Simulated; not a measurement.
Start of a relaxation of (ZnSe)6/(ZnTe)6 zinc blende (001) superlattice on InP:

```xyz
24
Lattice="4.2147 0.0000 0.0000 0.0000 4.2147 0.0000 0.0000 0.0000 35.7345" Properties=species:S:1:pos:R:3 pbc="T T T"
Zn     0.0000     0.0000     0.0000
Se     2.1074     0.0000     1.3955
Zn     2.1074     2.1074     2.7910
Se     0.0000     2.1074     4.1865
Zn     0.0000     0.0000     5.5820
Se     2.1074     0.0000     6.9775
Zn     2.1074     2.1074     8.3730
Se     0.0000     2.1074     9.7685
Zn     0.0000     0.0000    11.1640
Se     2.1074     0.0000    12.5595
Zn     2.1074     2.1074    13.9550
Se     0.0000     2.1074    15.3505
Zn     0.0000     0.0000    16.7461
Te     2.1074     0.0000    18.3284
Zn     2.1074     2.1074    19.9108
Te     0.0000     2.1074    21.4932
Zn     0.0000     0.0000    23.0755
Te     2.1074     0.0000    24.6579
Zn     2.1074     2.1074    26.2403
Te     0.0000     2.1074    27.8226
Zn     0.0000     0.0000    29.4050
Te     2.1074     0.0000    30.9874
Zn     2.1074     2.1074    32.5697
Te     0.0000     2.1074    34.1521
```

The numbers are results of PBE (plane waves to 420 eV, PAW), not measurements. Spin–orbit coupling is left out. Its k-point mesh 6×6×1, Fermi–Dirac width 0.01 eV.

Held fixed: cell quantities a, b, angles; free forces relaxed under 0.02 eV/Å.

Q: What does it relax into, and how much energy is released?

A: The energy falls by 0.030 eV, and the end has space group P-4m2, which the start had and the run cannot lower.

```xyz
24
Lattice="4.2147 0.0000 0.0000 0.0000 4.2147 0.0000 0.0000 0.0000 35.6243" Properties=species:S:1:pos:R:3 pbc="T T T"
Zn     0.0000     0.0000     0.1325
Se     2.1074     0.0000     1.5102
Zn     2.1074     2.1074     2.8816
Se     0.0000     2.1074     4.2476
Zn     0.0000     0.0000     5.6145
Se     2.1074     0.0000     6.9809
Zn     2.1074     2.1074     8.3472
Se     0.0000     2.1074     9.7135
Zn     0.0000     0.0000    11.0799
Se     2.1074     0.0000    12.4468
Zn     2.1074     2.1074    13.8128
Se     0.0000     2.1074    15.1842
Zn     0.0000     0.0000    16.5619
Te     2.1074     0.0000    18.1599
Zn     2.1074     2.1074    19.7555
Te     0.0000     2.1074    21.3559
Zn     0.0000     0.0000    22.9566
Te     2.1074     0.0000    24.5578
Zn     2.1074     2.1074    26.1593
Te     0.0000     2.1074    27.7609
Zn     0.0000     0.0000    29.3621
Te     2.1074     0.0000    30.9627
Zn     2.1074     2.1074    32.5632
Te     0.0000     2.1074    34.1588
```
